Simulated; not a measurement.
A computed series for Mn3Ir: response to strain

The parent structure is Mn3Ir (space group P6_3/mmc, No. 194; non-magnetic; a cell from a computed database, its experimental status unchecked).

```yaml
crystal:
  lattice:
    - [5.10489, 0.00000, 0.00000]
    - [-2.55244, 4.42096, 0.00000]
    - [0.00000, 0.00000, 3.99735]
  atoms:
    - { symbol: Mn, position: [0.15686, 0.31372, 0.75000] }
    - { symbol: Mn, position: [0.15686, 0.84314, 0.75000] }
    - { symbol: Mn, position: [0.68628, 0.84314, 0.75000] }
    - { symbol: Mn, position: [0.84314, 0.68628, 0.25000] }
    - { symbol: Mn, position: [0.84314, 0.15686, 0.25000] }
    - { symbol: Mn, position: [0.31372, 0.15686, 0.25000] }
    - { symbol: Ir, position: [0.66667, 0.33333, 0.75000] }
    - { symbol: Ir, position: [0.33333, 0.66667, 0.25000] }
```

Cartesian axes are those of the cell as printed.

Strains are applied to the cell and any free atomic positions relax; under biaxial strain the out-of-plane vector relaxes too.

Method: DFT with PBEsol, PAW potentials and a 420 eV plane-wave cutoff, scalar-relativistic without spin-orbit coupling.

Notes on the quantities. pressure: mean of the normal stresses, compression positive.

```tsv
case	shortest interatomic distance	pressure	space group
base	2.402 Å	0.0 GPa	P6_3/mmc (No. 194)
biaxial strain −2.37 %, plane normal [001], relaxed out of plane	2.375 Å	(withheld)	P6_3/mmc (No. 194)
biaxial strain −1.11 %, plane normal [001], relaxed out of plane	(withheld)	5.2 GPa	P6_3/mmc (No. 194)
biaxial strain −1.05 %, plane normal [001], relaxed out of plane	(withheld)	4.9 GPa	P6_3/mmc (No. 194)
uniaxial strain ε_xx = −5.76 %	2.318 Å	23.0 GPa	Cmcm (No. 63)
```

### Question
Complete the table.

### Answer

- biaxial strain −2.37 %, plane normal [001], relaxed out of plane, pressure: 12.0 GPa
- biaxial strain −1.11 %, plane normal [001], relaxed out of plane, shortest interatomic distance: 2.390 Å
- biaxial strain −1.05 %, plane normal [001], relaxed out of plane, shortest interatomic distance: 2.391 Å

Without a gap, meshes like the base's 11×11×12 leave anisotropic stresses uncertain by several tenths of a GPa, and small strain energies with them. Whether these cells are dynamically stable was not tested. Only parallel starting moments were tried for the base, and they were not kept; antiferromagnetic order was not tried. The final runs are not spin-polarised. The known Mn3Ir is a cubic antiferromagnet, so these values describe a non-magnetic model of a hexagonal cell, not that material.
